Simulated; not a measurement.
```xyz
40
Lattice="-0.0057 -6.0409 -4.6511 -5.2362 3.0191 -4.6562 5.2219 3.0176 -4.6403" Properties=species:S:1:pos:R:3 pbc="T T T"
Ga     2.5609     1.4781    -7.3265
Ir    -2.6178     1.5123    -7.2026
Ir     0.0339    -3.0245    -7.2028
Ir    -0.0368     0.0209   -11.8429
Ir    -2.6099    -1.5140    -6.7312
Ga     2.6116    -1.4758    -6.6846
Ir    -0.0007     3.0095    -6.7750
Ir    -0.0307    -0.0012    -2.0763
Ir     2.6116     1.5338    -4.4531
Ir    -2.6256     1.4855    -4.4026
Ir    -0.0234    -3.0598    -4.3981
Ir     0.0004     0.0307    -9.0496
Ir    -2.6207    -1.5191    -9.5296
Ga     2.5864    -1.5411    -9.5717
Ga    -0.0657     3.0455    -9.6346
Ir     0.0107     0.0019    -4.8774
O     -1.5895     0.0496   -10.4615
O     -1.5834    -3.0793    -5.7767
O     -4.2089     1.4705    -5.7841
O      1.0502     1.4957    -5.8400
O      1.5672     0.0061    -3.4756
O      1.5477     2.9625    -8.1315
O      4.1288    -1.5215    -8.1204
O     -1.0342    -1.5152    -8.1284
O      0.7811    -4.3863    -5.7981
O      0.8132    -1.3478   -10.4289
O      3.4071     0.1370    -5.8236
O     -1.8276     0.1515    -5.8077
O     -0.7802     4.3970    -8.1587
O     -0.7781     1.3504    -3.4820
O     -3.3992    -0.1649    -8.1275
O      1.8457    -0.1577    -8.0956
O     -1.8352     2.8594    -5.8083
O      3.3343     2.8899    -5.8114
O      0.7456     1.4003   -10.4303
O      0.8365    -1.6789    -5.8192
O      1.8468    -2.8481    -8.1416
O     -3.4072    -2.8742    -8.1276
O     -0.8396    -1.3643    -3.4545
O     -0.8055     1.7028    -8.1601
```

Levels used, each named beside its values: PBE (plane waves to 420 eV, PAW); PBE with spin-orbit coupling (plane waves to 420 eV, PAW). Geometries and values that name no level are of the first. Values not marked SOC have no spin–orbit coupling; PBE gaps are too small against experiment. Its k-point mesh 3×3×3, Fermi–Dirac width 0.01 eV.

Give the composition and order of this alloy cell, and its volume, bond lengths and gap.

A 40-atom cell of (Ga,Ir)2O3 started in the corundum structure, site fractions Ga 0.250, Ir 0.750, short-range order 0.00 among the nearest mixed sites of the first mixed sublattice (0 is random, a negative value favours unlike neighbours), space group P1 at the end.
| Item | Value |
|---|---|
| volume per atom | 11.01 Å³ |
| Ir–O bonds (within 1.22 times the sum of covalent radii) | 2.089 Å on average, from 2.043 to 2.160 (72) |
| Ga–O bonds (within 1.22 times the sum of covalent radii) | 2.059 Å on average, from 1.944 to 2.211 (24) |
| oxygen neighbours per cation | six on average for both Ir and Ga, as in corundum |
| PBE gap over the mesh and listed points off it | 0.53 eV |
| PBE+SOC gap over the mesh and listed points off it | 0.46 eV |
